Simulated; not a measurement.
Consider BaTiO3 (space group R3m, No. 160; a = 5.6353 Å, c = 6.9259 Å (hexagonal axes)).

Now apply this change: cell and atoms relaxed at a pressure of 10 GPa.

Levels (PAW, earlier PAW set): PBEsol (420 eV, without spin-orbit coupling); HSE06 (420 eV, no SOC).

The geometry is relaxed with PBEsol.

PBEsol band gap: 1.92 eV

With HSE06 at the same geometry, the band gap goes up by 1.48 eV (1.92 eV → 3.40 eV).

Single points use the geometry relaxed with PBEsol. HSE06 was sampled on its mesh, a few special points and the semilocal edge points, so its gap is an upper bound. Cell and atoms are relaxed under the load, which leaves the cell almost cubic and the polar shift of Ti nearly gone: the Ti–O distances are 1.95 and 1.96 Å, against 1.88 and 2.12 Å without load. Whether these cells are dynamically stable was not tested. Competing high-pressure phases were not computed. All final runs are without spin polarisation. This is not the structure that BaTiO3 has at room temperature and ambient pressure.
